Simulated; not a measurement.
Start of a relaxation of fluorite-type NiSi2 (1 1 1) on ceria (1 1 1) (film strained to the substrate, started from cuts of the bulks and a machine-learned relaxation; slabs Ce5O10 and Ni3Si6, which can lie off the formulas; of A or B type as the cell shows), prepared with a machine-learned potential:

```xyz
24
Lattice="3.8640 0.0000 0.1311 1.9320 3.3463 0.0837 0.6887 0.9727 25.8868" Properties=species:S:1:pos:R:3 pbc="T T T"
Ce     2.2351     3.6151     1.8902
Ce     2.1483     1.3476     5.0153
Ce     3.9905     2.4388     8.2219
Ce     1.9563     3.5430    11.2962
Ce     1.8306     1.3179    14.4225
O      4.2058     2.5300     0.7479
O      2.2189     1.3773     2.4958
O      2.1738     3.5861     4.1397
O      4.0589     2.4561     5.8177
O      2.0829     1.3280     7.3415
O      2.0341     3.5494     8.9710
O      3.9145     2.4289    10.6272
O      1.9238     1.3114    12.1741
O      1.8523     3.5530    13.8228
O      3.6918     2.4620    15.6956
Ni     5.3148     3.7393    18.2052
Ni     5.0696     1.5714    21.1904
Ni     3.0064     2.5581    24.1326
Si     3.5147     2.5507    17.3961
Si     5.3084     1.4924    18.8553
Si     5.1652     3.7588    20.4839
Si     3.1142     2.6371    21.8519
Si     4.9764     1.4366    23.5285
Si     4.9226     3.6046    24.9218
```

Computed with PBE (plane waves to 420 eV, PAW). Scalar-relativistic, without spin–orbit coupling; the runs are not spin-polarised; cerium has no Hubbard term. Its k-point mesh 9×9×1, Fermi–Dirac width 0.05 eV.

Held fixed: cell quantities a, b, gamma; free forces relaxed under 0.04 eV/Å.

**Question.** What does it relax into, and how much energy is released?

**Answer.** The energy falls by 0.312 eV, and the end has space group P1.

```xyz
24
Lattice="3.8630 -0.0001 0.1567 1.9315 3.3462 0.0965 0.8521 0.9717 26.1134" Properties=species:S:1:pos:R:3 pbc="T T T"
Ce     2.2909     3.6821     1.9700
Ce     2.1634     1.4349     5.0943
Ce     3.9680     2.5340     8.3174
Ce     1.9096     3.6332    11.3840
Ce     1.7824     1.3857    14.5086
O      4.2718     2.5731     0.8554
O      2.2669     1.4479     2.5522
O      2.2005     3.6706     4.1959
O      4.0653     2.5463     5.9126
O      2.0694     1.4229     7.4226
O      2.0037     3.6452     9.0557
O      3.8708     2.5216    10.7226
O      1.8726     1.3975    12.2828
O      1.8064     3.6200    13.9268
O      3.6648     2.4947    15.7803
Ni     5.4911     3.5953    18.4168
Ni     5.3587     1.3504    21.4047
Ni     3.2987     2.4438    24.3325
Si     3.5948     2.4849    17.4723
Si     5.4675     1.3611    18.9727
Si     5.3891     3.5853    20.6888
Si     3.3971     2.4612    22.0604
Si     5.2538     1.3320    23.8367
Si     5.1947     3.5546    25.2768
```
